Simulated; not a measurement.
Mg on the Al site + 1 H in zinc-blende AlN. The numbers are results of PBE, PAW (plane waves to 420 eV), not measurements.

Input:

Input:
```yaml
crystal:
  lattice:
    - [8.8062121, 0.0, 0.0]
    - [0.0, 0.0, -8.8062121]
    - [0.0, 8.8062121, 0.0]
  atoms:
    - { symbol: Mg, position: [-0.0101098299, -0.0092552734, 0.0273046454] }
    - { symbol: Al, position: [-0.0028916088, 0.2527298489, 0.254985085] }
    - { symbol: Al, position: [0.2518502628, -0.0020135774, 0.2549844364] }
    - { symbol: Al, position: [0.2484676142, 0.2493464236, 0.0037259658] }
    - { symbol: N, position: [0.1254694895, 0.1263473873, 0.3772538278] }
    - { symbol: N, position: [0.1236702562, 0.3740981406, 0.1259730191] }
    - { symbol: N, position: [0.3732190133, 0.1245491164, 0.1259729728] }
    - { symbol: N, position: [0.3750502861, 0.3759268833, 0.3762178932] }
    - { symbol: Al, position: [0.0000572279, 0.0009373237, 0.5007470899] }
    - { symbol: Al, position: [-0.0043053347, 0.2620697797, 0.7426179319] }
    - { symbol: Al, position: [0.2611777577, -0.0034277333, 0.7426132462] }
    - { symbol: Al, position: [0.2506896774, 0.2515665992, 0.5007111169] }
    - { symbol: N, position: [0.1274791273, 0.1283595215, 0.8579877657] }
    - { symbol: N, position: [0.1263307707, 0.37925346, 0.6240002124] }
    - { symbol: N, position: [0.3783711427, 0.127202915, 0.624003113] }
    - { symbol: N, position: [0.3715258173, 0.3724038003, 0.8764721787] }
    - { symbol: Al, position: [-0.0003388583, 0.5017607648, 0.0019172476] }
    - { symbol: Al, position: [0.0019858819, 0.7477121271, 0.2547533126] }
    - { symbol: Al, position: [0.2502239737, 0.5001183983, 0.2511937314] }
    - { symbol: Al, position: [0.2510746227, 0.74967695, 0.0038766967] }
    - { symbol: N, position: [0.1260779288, 0.6229844728, 0.3784439403] }
    - { symbol: N, position: [0.136328629, 0.8644747365, 0.1393349121] }
    - { symbol: N, position: [0.3763289434, 0.623423271, 0.126545189] }
    - { symbol: N, position: [0.3777845328, 0.8746812853, 0.3794077733] }
    - { symbol: Al, position: [-0.0006044561, 0.5025872256, 0.5013572722] }
    - { symbol: Al, position: [-0.0008800697, 0.7499988183, 0.7518687801] }
    - { symbol: Al, position: [0.2500861195, 0.5016849699, 0.7517515372] }
    - { symbol: Al, position: [0.2509877397, 0.7491081357, 0.5011436008] }
    - { symbol: N, position: [0.1255357754, 0.6258038912, 0.8769439959] }
    - { symbol: N, position: [0.1260250955, 0.8756103908, 0.6262885313] }
    - { symbol: N, position: [0.3755952805, 0.6252739558, 0.6272861627] }
    - { symbol: N, position: [0.3760568127, 0.8753954032, 0.8763839394] }
    - { symbol: Al, position: [0.5008782753, 0.0005426737, 0.0019132247] }
    - { symbol: Al, position: [0.4992422696, 0.2511003526, 0.2511942536] }
    - { symbol: Al, position: [0.7468328001, 0.0028657972, 0.2547530375] }
    - { symbol: Al, position: [0.748800608, 0.2519518797, 0.0038793068] }
    - { symbol: N, position: [0.6221070893, 0.1269555522, 0.3784484062] }
    - { symbol: N, position: [0.622546857, 0.3772054254, 0.1265458247] }
    - { symbol: N, position: [0.8636019407, 0.1372035458, 0.139335252] }
    - { symbol: N, position: [0.8738033854, 0.378660513, 0.3794093813] }
    - { symbol: Al, position: [0.5017097423, 0.0002702959, 0.5013596106] }
    - { symbol: Al, position: [0.5008037425, 0.2509616912, 0.7517538397] }
    - { symbol: Al, position: [0.749128456, -0.0000048443, 0.7518692546] }
    - { symbol: Al, position: [0.7482339063, 0.2518637003, 0.5011486955] }
    - { symbol: N, position: [0.6249255378, 0.1264118956, 0.8769424762] }
    - { symbol: N, position: [0.6243947512, 0.3764709257, 0.6272880197] }
    - { symbol: N, position: [0.8747394375, 0.1269043405, 0.6262962475] }
    - { symbol: N, position: [0.8745166242, 0.37694075, 0.8763866757] }
    - { symbol: Al, position: [0.4982835757, 0.4991598715, 0.0014702741] }
    - { symbol: Al, position: [0.5001178502, 0.7497324617, 0.2516985216] }
    - { symbol: Al, position: [0.7488558646, 0.5009949106, 0.2516995135] }
    - { symbol: Al, position: [0.7492136854, 0.7500926178, 0.0001622324] }
    - { symbol: N, position: [0.6247767512, 0.6256547985, 0.3771371442] }
    - { symbol: N, position: [0.6249422328, 0.8756284084, 0.127119594] }
    - { symbol: N, position: [0.8747482887, 0.6258232116, 0.127120973] }
    - { symbol: N, position: [0.8746980654, 0.8755781174, 0.376916911] }
    - { symbol: Al, position: [0.4999209681, 0.5007972261, 0.5014109024] }
    - { symbol: Al, position: [0.5011791635, 0.749721937, 0.7514824854] }
    - { symbol: Al, position: [0.7488407554, 0.5020577809, 0.7514844434] }
    - { symbol: Al, position: [0.7497230887, 0.7506000354, 0.5018871201] }
    - { symbol: N, position: [0.6229702114, 0.6238502204, 0.8769466719] }
    - { symbol: N, position: [0.6244976461, 0.8756477909, 0.6263171936] }
    - { symbol: N, position: [0.8747692372, 0.6253728764, 0.6263173475] }
    - { symbol: N, position: [0.8703398683, 0.8712094402, 0.8701944642] }
    - { symbol: H, position: [0.0457720046, 0.0466546968, -0.1670192853] }
  host:
    repeats: [2, 2, 2]
    atoms:
      - { symbol: Al, position: [0.0, 0.0, 0.0] }
      - { symbol: Al, position: [0.0, 0.5, 0.5] }
      - { symbol: Al, position: [0.5, 0.0, 0.5] }
      - { symbol: Al, position: [0.5, 0.5, 0.0] }
      - { symbol: N, position: [0.25, 0.25, 0.75] }
      - { symbol: N, position: [0.25, 0.75, 0.25] }
      - { symbol: N, position: [0.75, 0.25, 0.25] }
      - { symbol: N, position: [0.75, 0.75, 0.75] }
basis:
  ecutwfc: 420
  ecutrho_ratio: 4
  xc_grid: 2
kpoints:
  mp_grid: { grid: [2, 2, 2], shift: [0.5, 0.5, 0.5] }
hamiltonian:
  xc: pbe
  dispersion: none
  pseudopotentials: { kind: paw }
scf:
  n_extra_bands: 10
  occupations: { method: fermi_dirac, width: 0.01 }
checkpoint:
  read: qp0m0.run
  write: qp0m0.mesh.run
  write_every: 1000
  write_wavefunctions: false
output:
  forces: true
  eigenvalues: true
  eigenstates:
    kpoints:
      - [0.0, 0.0, 0.0]
    e_range: [-4.3, 4.3]
    localisation: true
```

Output (later SCF tables left out, long numbers rounded):

```
WARN at least one further symmetry operation maps every atom of the structure, as the run holds it, onto an atom to within 3.24e-5 (fractional), and is not …
WARN dft: RAYON_NUM_THREADS=4 ignored (pool sized by the plan → 4); use --threads N
Pseudopotentials: kind: paw
Pseudopotential: Mg, paw, valence charge 10
Pseudopotential: Al, paw, valence charge 3
Pseudopotential: N, paw, valence charge 5
Pseudopotential: H, paw, valence charge 1
Functional definition: PBE
Crystal: 65 atoms, lattice volume = 682.916 Å³
Basis set: ecut = 420 eV, 13301 PW (Γ), exchange–correlation on 120×120×120 points (8 copies of the dense FFT grid, shifted against one another)
Bands: 142, of which v1, the nominal top of the filled ones, is band 132 counted from 1 (131 counted from 0)
Symmetry: 1 space group operations
Space group: P1 (ITA 1), of the structure as read, at distance tolerance 8.8e-5 Å
k-points: 4 of 8 (time reversal used)
Initial density: read from a saved state, or passed on in memory by an earlier SCF of this step, an earlier step, the calling program or the single point that …
Stability of the state it starts from, as read at its close in the unpolarized treatment …
Initial wavefunctions: pseudopotential atomic-orbital guess
Eigensolver: davidson
Functional: x = pbe(κ = 0.804, μ = 0.219515), c = pbe(β = 0.066725)
iter 1 solved again at ethr=1.97e-8 eV; its pass at ethr=3.10e-3 eV (dr2=5.19e-5 eV) is discarded
SCF iter   1: F=—  HF=-30974.447460 eV  |F-HF|=—  |Δ(HF+E_count)|=         —  Δρ=2.26e-6  dr2=6.60e-8  ethr=1.97e-8  ⟨swp⟩=4.0  Hψ=4985  notcnv=0
all-band conjugate gradients solve this SCF's bands
preconditioner: auto → Resta (q_TF=auto, 2.329 Å⁻¹)
SCF iter   2: F=-30974.447460 eV  HF=-30974.447460 eV  |F-HF|=9.97e-9  |Δ(HF+E_count)|=  3.89e-10  Δρ=1.46e-6  dr2=3.21e-8  ethr=2.50e-11  ⟨swp⟩=6.5  Hψ=2100  notcnv=0
SCF 1 converged in 2 iterations: F = -30974.447460 eV  dr2 = 3.21e-8
NSCF: frozen V_eff on 1 k-points
SCF converged after 2 iterations
Stability not checked: this state was not tested for a lower state beside it, because too few of the mixer's solves of this state at the end of the SCF gave a …
Free energy (F): -30974.447460 eV
Harris-Foulkes:  -30974.447460 eV  (|F-HF|=9.97e-9)
Internal energy: -30974.447460 eV  (E = F + TS)
E sigma→0 (E₀):  -30974.447460 eV
Fermi energy:    8.903181 eV
--- Per-component energies (eV) ---
  E_band       = 118.910991
  E_kinetic    = 5147.106002
  E_local      = -9067.592059  (includes V_loc(G=0)·N_el)
  E_nonlocal   = 1858.879698
  E_hartree    = 3205.437779
  E_xc         = -3250.992302
  E_vxc        = -3467.020580  (∫ρ·V_xc dr)
  E_paw        = -18866.436142  (= ΣΔE_a)
  E_vpaw       = -763.342086  (= ΣTr[D̂ρ^β])
  E_aug_tail   = 0.001821  (compensation charges beyond the density's cutoff)
  E_ewald      = -10000.852258
  E_smearing   = -0.000000  (= −TS)
  E_closure    = 0.000000  (closes the sum)
  Σ components = -30974.447460   (vs F -30974.447460, Δ=0.00e0)
  [band-id]    e_kinetic+e_local+e_nonlocal+2·e_hartree+e_vxc+e_vpaw+e_augmentation_tail = 118.908355   (vs E_band 118.910991, Δ=-2.64e-3)
--- Forces (eV/Å), atoms counted from 1 ---
  atom   1  Mg     0.00421962    -0.00298667    -0.00730408
  atom   2  Al    -0.00129127     0.00201565     0.00052634
  atom   3  Al    -0.00003759     0.00230209     0.00141776
  atom   4  Al     0.00419415     0.00158344    -0.00432549
  atom   5  N      0.00079887     0.00184260    -0.00085503
  atom   6  N     -0.00224288     0.00001452     0.00170163
  atom   7  N     -0.00179735     0.00001990     0.00219691
  atom   8  N     -0.00152548     0.00078161     0.00151179
  atom   9  Al    -0.00095088     0.00191898     0.00128690
  atom  10  Al    -0.00600720    -0.00287291    -0.00581486
  atom  11  Al     0.00701560    -0.00253354     0.00642146
  atom  12  Al     0.00265376     0.00063351    -0.00245732
  atom  13  N     -0.00021468     0.00615659     0.00023331
  atom  14  N      0.00251153    -0.00116449     0.00177590
  atom  15  N     -0.00152945    -0.00155594    -0.00307931
  atom  16  N      0.00115733    -0.00419759    -0.00125088
  atom  17  Al    -0.00071520    -0.00149069    -0.00019899
  atom  18  Al    -0.00151125    -0.00021054    -0.00063423
  atom  19  Al     0.00257616     0.00047291    -0.00062277
  atom  20  Al    -0.00046074    -0.00088270     0.00055989
  atom  21  N     -0.00037740    -0.00155302    -0.00195676
  atom  22  N      0.00123112    -0.00143972    -0.00155992
  atom  23  N     -0.00125585     0.00137293     0.00063473
  atom  24  N     -0.00121618     0.00137666    -0.00011583
  atom  25  Al    -0.00309688     0.00034727    -0.00113255
  atom  26  Al    -0.00035461    -0.00085659     0.00264631
  atom  27  Al     0.00117845     0.00127735     0.00165513
  atom  28  Al     0.00347524    -0.00008162    -0.00031976
  atom  29  N     -0.00127130     0.00009804    -0.00141845
  atom  30  N     -0.00158970    -0.00096767    -0.00409546
  atom  31  N     -0.00150098    -0.00000217     0.00033372
  atom  32  N      0.00004231     0.00051404    -0.00191115
  atom  33  Al     0.00043878    -0.00128336     0.00135360
  atom  34  Al     0.00052892     0.00067413    -0.00255735
  atom  35  Al     0.00079666    -0.00053599     0.00163894
  atom  36  Al    -0.00030698    -0.00118323     0.00108508
  atom  37  N      0.00204103    -0.00173155     0.00029090
  atom  38  N     -0.00059337     0.00140448     0.00119955
  atom  39  N      0.00218496    -0.00251750    -0.00026390
  atom  40  N      0.00019790     0.00140288     0.00099859
  atom  41  Al     0.00091912     0.00027337     0.00271652
  atom  42  Al    -0.00149247     0.00086939    -0.00097534
  atom  43  Al    -0.00301658    -0.00031372     0.00030652
  atom  44  Al    -0.00006942    -0.00016941    -0.00347797
  atom  45  N      0.00193814     0.00023281     0.00113917
  atom  46  N     -0.00022831     0.00005619     0.00148064
  atom  47  N      0.00381951    -0.00137169     0.00123016
  atom  48  N      0.00168252     0.00066980     0.00001602
  atom  49  Al     0.00021556     0.00010127    -0.00040003
  atom  50  Al     0.00041161    -0.00033781     0.00117209
  atom  51  Al    -0.00143511    -0.00019244    -0.00047302
  atom  52  Al    -0.00187991     0.00407243     0.00166230
  atom  53  N      0.00047981    -0.00032792    -0.00027425
  atom  54  N      0.00084744    -0.00134117    -0.00124543
  atom  55  N      0.00123685    -0.00118261    -0.00071256
  atom  56  N      0.00131131    -0.00063847    -0.00113987
  atom  57  Al     0.00093584    -0.00133188    -0.00094860
  atom  58  Al    -0.00020097    -0.00078160     0.00031209
  atom  59  Al    -0.00030944    -0.00104496     0.00011371
  atom  60  Al    -0.00118754    -0.00071758     0.00115453
  atom  61  N      0.00365755    -0.00005622    -0.00362562
  atom  62  N      0.00022501     0.00226185    -0.00051101
  atom  63  N      0.00064566     0.00202788    -0.00000163
  atom  64  N     -0.00193245    -0.00721462     0.00130015
  atom  65  H     -0.01402365     0.01031695     0.01363138
  max |Σ_I F_I| component: 5.48e-5 eV/Å
--- Band table (eV) ---
  k-point 0: bands = [bands 121 to 142 of 142] ["6.2229", "6.2391", "6.2700", "6.3020", "6.3815", "6.4296", "6.4948", "6.5264", "6.5914", "6.6286", "6.7180", "6.9345", "10.8729", "10.9477", "10.9630", "11.6777", "12.2930", "12.3073", "12.3251", "12.4502", "12.4592", "12.4931"]
  k-point 1: bands = [bands 121 to 142 of 142] ["6.2338", "6.2443", "6.2635", "6.2938", "6.3039", "6.4065", "6.4290", "6.5340", "6.5940", "6.5967", "6.8828", "6.9460", "10.8787", "10.9416", "10.9588", "11.6694", "12.2669", "12.3149", "12.3652", "12.4370", "12.4697", "12.4903"]
  k-point 2: bands = [bands 121 to 142 of 142] ["6.2083", "6.2260", "6.2795", "6.2981", "6.3797", "6.4255", "6.5168", "6.5427", "6.6244", "6.6364", "6.6990", "6.8903", "10.8686", "10.9353", "10.9523", "11.6670", "12.2649", "12.3196", "12.3400", "12.4350", "12.4904", "12.4987"]
  k-point 3: bands = [bands 121 to 142 of 142] ["6.2083", "6.2260", "6.2795", "6.2981", "6.3797", "6.4255", "6.5168", "6.5428", "6.6245", "6.6365", "6.6990", "6.8902", "10.8686", "10.9353", "10.9523", "11.6670", "12.2649", "12.3196", "12.3400", "12.4350", "12.4904", "12.4987"]
```
